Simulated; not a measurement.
**Cu, response to strain**

Take Cu in the fcc (Cu type) structure (space group Fm-3m, No. 225; a = 3.630 Å; relaxed with 0.1 eV smearing) as the base. Axes: x, y, z lie along the cube axes.

Strains are applied to the cell and any free atomic positions relax; under biaxial strain the out-of-plane vector relaxes too.

The values are results of DFT with PBE, PAW potentials and a 420 eV plane-wave cutoff, scalar-relativistic without spin-orbit coupling, not measurements.

Notes on the quantities. in-plane stress: mean in-plane stress (compression positive).

```json
[
 {"case": "biaxial strain −2.50 %, plane normal [111], relaxed out of plane", "in-plane stress": "+8.0 GPa", "ratio −ε⊥/ε∥": "0.72"},
 {"case": "biaxial strain −2.08 %, plane normal [111], relaxed out of plane", "in-plane stress": "+6.5 GPa", "ratio −ε⊥/ε∥": "0.72"},
 {"case": "biaxial strain −1.67 %, plane normal [111], relaxed out of plane", "in-plane stress": "+5.1 GPa", "ratio −ε⊥/ε∥": "0.72"},
 {"case": "biaxial strain −1.25 %, plane normal [111], relaxed out of plane", "in-plane stress": "+3.7 GPa", "ratio −ε⊥/ε∥": "0.72"},
 {"case": "biaxial strain −0.83 %, plane normal [111], relaxed out of plane", "in-plane stress": "(withheld)", "ratio −ε⊥/ε∥": "0.73"},
 {"case": "biaxial strain −0.42 %, plane normal [111], relaxed out of plane", "in-plane stress": "+1.2 GPa", "ratio −ε⊥/ε∥": "–"},
 {"case": "biaxial strain +0.83 %, plane normal [111], relaxed out of plane", "in-plane stress": "-2.1 GPa", "ratio −ε⊥/ε∥": "0.73"},
 {"case": "biaxial strain +1.67 %, plane normal [111], relaxed out of plane", "in-plane stress": "-4.0 GPa", "ratio −ε⊥/ε∥": "0.73"},
 {"case": "biaxial strain +2.50 %, plane normal [111], relaxed out of plane", "in-plane stress": "-5.6 GPa", "ratio −ε⊥/ε∥": "0.73"}
]
```

Q: Some entries are withheld; estimate them.

A: 
- biaxial strain −0.83 %, plane normal [111], relaxed out of plane, in-plane stress: +2.4 GPa

Stability against distortions was not tested. The final runs are not spin-polarised.
